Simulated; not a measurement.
P vacancy (broken-bond start) in zinc-blende AlP (start: the P site; a neighbour pushed 0.95 Å away from the vacancy; 64-site cell, 2×2×2 shifted sampling). The numbers are results of PBE, PAW (plane waves to 420 eV), not measurements. Total energies of the localised charge states, counted from that of charge +1, and their image corrections (point charge with alignment); the host's valence-band maximum lies at 4.794 eV on the cells' energy zero and its gap is 1.63 eV.

| charge | moment (μB) | E − E(first) (eV) | correction (eV) |
|---|---|---|---|
| +1 | not spin-polarised | 0.000 | -0.010 |
| 0 | 1.0 | 6.107 | 0.000 |

**Question.** Derive the transition levels above the valence-band maximum and say which of them are thermodynamic.

**Answer.** A level is the Fermi energy at which two charges have equal formation energy: ε(q/q′) = [E(q′) + corr(q′) − E(q) − corr(q)] / (q − q′) − E_VBM.
ε(+1/0) = [(6.107 + 0.000) − (0.000 + -0.010)] / 1 − 4.794 = 1.32 eV
Thermodynamic levels at least 0.1 eV inside the gap: (+1/0) at 1.32 eV. They hold to tenths of an eV in this cell. Only the charges listed were compared. Charge +2 has its level within 0.1 eV of a band edge or past it. The geometries come from one start.
